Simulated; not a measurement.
Here is the system:

```xyz
6
Lattice="-2.9241 5.3277 2.5925 2.9267 -5.3215 2.5826 2.7760 5.2417 -2.5798" Properties=species:S:1:pos:R:3 pbc="T T T"
Be     0.0006     0.0015     1.2939
Be     0.0020     0.0047     3.8812
Cl     1.6826     6.3458     0.0070
Cl     1.0960    -1.0979     2.5883
Cl     1.6789     4.1522     2.5971
Cl     1.0997     1.0958    -0.0018
```

No spin polarisation.

Computed with an electronic-structure code, PBEsol, PAW, cutoff 420 eV, no spin-orbit coupling. Settings: 9×9×9 k-points, 0.05 eV Fermi–Dirac smearing.

**Question.** Estimate the gap character.

**Answer.** Indirect, X → Γ.

**Question.** Predict the stress (xx, yy, zz, yz, xz, xy; compression positive).

**Answer.** (0.00, 0.00, 0.24, 0.00, 0.00, 0.02) GPa.

The cells carry an imposed strain or load. No phonon test of stability was made. The cell was made from BeCl₂ (space group Ibam, No. 72; made of chains) by this change: strain tensor (xx, yy, zz, yz, xz, xy) = (+0.50, +0.31, −0.43, +0.12, +0.05, −1.41) %. No dispersion term is included in the PBEsol runs.
